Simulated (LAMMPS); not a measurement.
Consider a symmetric tilt boundary about [001] in Ta (bcc), boundary plane (750) of one grain on (7-50) of the other (0 K).

Level of theory: classical force field (static), pair style eam/alloy, file CuTa.eam.alloy; code LAMMPS.

```yaml
boundary energy (lowest found): 1.15 J/m²
excess_volume: 0.15 Å
"Σ": 37
rotation_about_the_axis: 71.08 °
disorientation (full cubic symmetry): 18.92 °
largest_excess_energy_of_an_atom: 0.36 eV
lattice constant at 0 K: 3.303 Å
cost: roughly 70 core-seconds
```

Potential: file CuTa.eam.alloy of the LAMMPS distribution; its header cites X. W. Zhou, R. A. Johnson,  H. N. G. Wadley, Phys. Rev. B, 69, 144113 (2004).
